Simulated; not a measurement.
Short convergence ladders for InAs (R3m, 2 atoms in the cell)

```yaml
crystal:
  lattice:
    - [0.00000, 3.02091, 3.02091]
    - [3.02091, 0.00000, 3.02091]
    - [3.02091, 3.02091, 0.00000]
  atoms:
    - { symbol: In, position: [0.00478, 0.00478, 0.00478] }
    - { symbol: As, position: [0.25000, 0.25000, 0.25000] }
```

Base method: LDA (PW92), default PAW files made with PBE (plane waves).

Base settings: basis.ecutwfc = 420 eV; kpoints.mp_grid.grid = 7 7 7; hamiltonian.xc = lda; hamiltonian.pseudopotentials = {kind: paw} (the program's default PAW files); scf.occupations.method = fermi_dirac; scf.occupations.width = 0.05 eV.

The count of work is k-points × plane waves × bands × iterations; it is no time. 

**The k-point mesh at a smearing width of 0.05 eV**

The second cell is the first with its lattice scaled by 0.98.

Only quantities that move along the ladder and can be compared are tabulated.

```csv
kpoints.mp_grid.grid,free energy less the last step's (meV/atom),energy of the compressed cell less the first (meV/atom),pressure (GPa),largest difference of a force vector from the last step's (eV/Å),count of work / last
4 4 4,71.39,21.36,0.14,0.023,0.013
5 5 5,25.23,17.45,-0.22,0.012,0.019
6 6 6,10.03,16.14,-0.33,0.007,0.031
9 9 9,0.98,15.38,-0.40,0.002,0.083
10 10 10,0.49,15.34,-0.40,0.001,0.11
13 13 13,0.06,15.28,-0.41,0.000,0.23
15 15 15,0.01,15.26,-0.41,0.000,0.34
18 18 18,0.00,15.25,-0.41,0.000,0.57
22 22 22,0.00,15.25,-0.41,0.000,1.0
```

Coarsest tabulated kpoints.mp_grid.grid that holds the forces within 0.005 eV/Å of the last step, with all finer ones: 9 9 9, at 0.083 of the last step's count of work; the step before is off by 0.007 eV/Å.

Coarsest tabulated kpoints.mp_grid.grid that holds the pressure within 0.05 GPa of the last step, with all finer ones: 9 9 9, at 0.083 of the last step's count of work; the step before is off by 0.08 GPa. The base mesh, 7 7 7, is not tabulated; it gives -0.38 GPa, which is within this bound too.

Coarsest tabulated kpoints.mp_grid.grid that holds the free energy within 2 meV/atom of the last step, with all finer ones: 9 9 9, at 0.083 of the last step's count of work; the step before is off by 10 meV/atom.

The energy difference between the two cells stays within 1 meV/atom of the last step's from 6 6 6 on, the total only from 9 9 9 on: much of the error is common to both cells and cancels.

**The width of Gaussian smearing**

In this ladder: kpoints.mp_grid.grid = 12 12 12; scf.occupations.method = gaussian.

Narrow widths need finer meshes than wide ones, so the last steps can hold mesh noise.

Only quantities that move along the ladder and can be compared are tabulated; pressure and forces are left out, as mesh noise rules them at narrow widths.

```tsv
scf.occupations.width	free energy less the last step's (meV/atom)	energy extrapolated to zero width less the last step's (meV/atom)
1 eV	-16.01	15.80
0.5 eV	-1.06	0.87
0.3 eV	-0.22	0.02
0.2 eV	-0.11	-0.03
0.1 eV	-0.03	0.00
0.05 eV	0.00	0.00
```

Widest scf.occupations.width that holds the free energy within 2 meV/atom of the last step, with all finer ones: 0.5 eV; the step before is off by 16 meV/atom.

Widest scf.occupations.width that holds the energy extrapolated to zero width within 2 meV/atom of the last step, with all finer ones: 0.5 eV; the step before is off by 16 meV/atom.

**The width of cold smearing**

In this ladder: kpoints.mp_grid.grid = 12 12 12; scf.occupations.method = cold.

Narrow widths need finer meshes than wide ones, so the last steps can hold mesh noise.

Only quantities that move along the ladder and can be compared are tabulated; pressure and forces are left out, as mesh noise rules them at narrow widths.

```tsv
scf.occupations.width	free energy less the last step's (meV/atom)
0.5 eV	79.43
0.3 eV	18.43
0.2 eV	6.26
0.1 eV	0.07
0.05 eV	2.42
0.02 eV	0.00
0.01 eV	0.00
```

The free energy does not settle evenly: 0.05 eV is off by 2.4 meV/atom, though 0.1 eV is off by only 0.07 meV/atom. Gaussian smearing on the same mesh shows no such jump. Cold smearing's occupations are not monotonic in energy, so more than one Fermi level can give the right electron count where the gap is small or closed, which may be the cause here. These rows therefore set no safe width for cold smearing.

On the base run: the starting cell has typed, rounded lattice constants, without a prior relaxation at this level. Its lattice was rescaled by up to half a per cent. One atom was moved a little off its site on purpose. The program's pressure includes its estimate of the finite-basis (Pulay) stress. The run gives no clean gap (levels at the Fermi energy touch, overlap or are partly filled at this smearing), which alone does not show that the compound is a metal.

Left out of this page: 2 runs of the series outside the window shown, repeating another row's setting, or not comparable; 1 run of the series unsound by tests on forces, stress, charge or solver warnings.

Keys are those of the program.
